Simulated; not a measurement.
The parent structure is HfO2 (space group P4_2/nmc, No. 137; a = 3.5671 Å, c = 5.1660 Å).

The other end (x = 1) is ZrO$_{2}$ (space group P4_2/nmc, No. 137): 11.09 Å³/atom, gap 4.00 eV; this end may not be an ambient phase.

The values are results of PBEsol (PAW, spin-orbit coupling left out), not measurements.

For the base:

The volume per atom comes out as 10.96 Å³ and the band gap is 4.57 eV.

Perturbation: a fraction x = 0.75 of the Hf sites is given to Zr, ordered in a cell of 12 atoms (starting symmetry P-42m) and fully relaxed.

Tabulated Pauling electronegativity and covalent radius: Hf 1.30, 1.75 Å; Zr 1.33, 1.75 Å.

Starting cell:

```yaml
crystal:
  lattice:
    - [-3.57771, -3.57771, 0.00000]
    - [-3.57771, 3.57771, 0.00000]
    - [0.00000, 0.00000, -5.18137]
  atoms:
    - { symbol: Zr, position: [0.00000, 0.00000, 0.00000] }
    - { symbol: Zr, position: [0.50000, 0.50000, 0.00000] }
    - { symbol: Hf, position: [0.50000, 0.00000, 0.50000] }
    - { symbol: Zr, position: [0.00000, 0.50000, 0.50000] }
    - { symbol: O, position: [0.75000, 0.25000, 0.79990] }
    - { symbol: O, position: [0.25000, 0.75000, 0.79990] }
    - { symbol: O, position: [0.75000, 0.25000, 0.29990] }
    - { symbol: O, position: [0.25000, 0.75000, 0.29990] }
    - { symbol: O, position: [0.75000, 0.75000, 0.70010] }
    - { symbol: O, position: [0.25000, 0.25000, 0.70010] }
    - { symbol: O, position: [0.75000, 0.75000, 0.20010] }
    - { symbol: O, position: [0.25000, 0.25000, 0.20010] }
```

Q: What happens to the volume per atom, gap character and band gap?

A: The volume per atom grows by 0.10 Å³ to 11.06 Å³; the gap character (in this cell's own zone, which can be folded) amounts to indirect, k = (0, 0.429, 0) in the run's primitive reciprocal basis → Γ, as read on a Γ-centred 7×7×7 mesh, which has no points on the zone boundary, so the true band edge may lie beside this point; the band gap decreases by 0.46 eV to 4.11 eV.

These are small ordered cells, not random alloys; other orderings at the same x differ. With Hf present, leaving out spin-orbit coupling can change the band edges. Stability against distortions was not tested. This is not the structure that HfO2 has at room temperature and ambient pressure. This is not the structure that ZrO2 has at room temperature and ambient pressure. k-point labels follow each cell's own Brillouin zone.
